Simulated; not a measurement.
Take Zr in the hcp (Mg type) structure (space group P6_3/mmc, No. 194; a = 3.230 Å, c = 5.179 Å; relaxed with 0.1 eV smearing) as the base. Axes: x lies along a and z along c of the hexagonal cell.

(Cell as relaxed with PBE.)

Levels (PAW): PBE (420 eV, no spin-orbit coupling); r2SCAN (500 eV, no SOC).

Each level relaxes its own structure.

```csv
base,PBE,r2SCAN
volume per atom,23.40 Å³,23.51 Å³
lattice parameter a,3.230 Å,3.244 Å
band gap,zero,zero
```

Modification: uniaxial strain ε_xx = +5.71 %, all other strain components held at zero; the atoms relax in the strained cell.

```tsv
quantity	PBE	r2SCAN
stress (xx, yy, zz, yz, xz, xy; compression positive)	(-6.3, -3.9, -3.8, 0.0, 0.0, 0.0) GPa	___
energy relative to the base (free energy F)	+28 meV/atom	___
```

Problem. Predict the r2SCAN column.

Solution. 
- stress (xx, yy, zz, yz, xz, xy; compression positive), r2SCAN: (-6.9, -3.8, -3.6, 0.0, 0.0, 0.0) GPa
- energy relative to the base (free energy F), r2SCAN: +31 meV/atom

PBE's energy relative to the base lies 2.5 meV/atom below r2SCAN's. Neither level is exact; r2SCAN is the comparison here, not a measurement.

No phonon test of stability was made. All final runs are without spin polarisation.
